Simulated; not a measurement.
# Band offsets of ZnO against BeS

Offsets in eV, ZnO less BeS, by the potential line-up in superlattices of n layers of BeS and m of ZnO; lattices are PBE's; HSE06 edges stand on the PBE line-up; where a layer carries a field, the mean of both interfaces. Materials are held in the type named, stable or not.

Levels used, each named beside its values: PBE (plane waves to 420 eV, PAW); HSE06 (plane waves to 420 eV, PAW). Geometries and values that name no level are of the first. No spin–orbit coupling; PBE gaps are too small against experiment. HSE06 ran on meshes of its own (6×6×4, 6×6×5, 6×4×6); its edges and gaps are taken over the mesh and over extra points off it, mostly where PBE has its edges.

```tsv
type and plane	in-plane lattice	n/m	interfaces	ΔEv PBE	ΔEc PBE	ΔEv HSE06	ΔEc HSE06
(1) zinc blende (001)	BeS	6/6	left-anion	-0.39	–	-0.97	–
(2) zinc blende (001)	BeS	6/6	left-cation	-0.35	–	-0.93	–
(3) zinc blende (001)	BeS	6/6	plain	-0.37	–	-0.95	–
(4) zinc blende (001)	ZnO	6/6	left-cation	-1.22	–	-1.83	–
(5) zinc blende (110)	BeS	7/7	plain	-0.75	–	-1.28	–
(6) zinc blende (110)	ZnO	7/7	plain	-1.41	–	___	–
```

Question: Fill in the missing entries.

Answer: 
- (6) zinc blende (110), ΔEv HSE06: -2.02
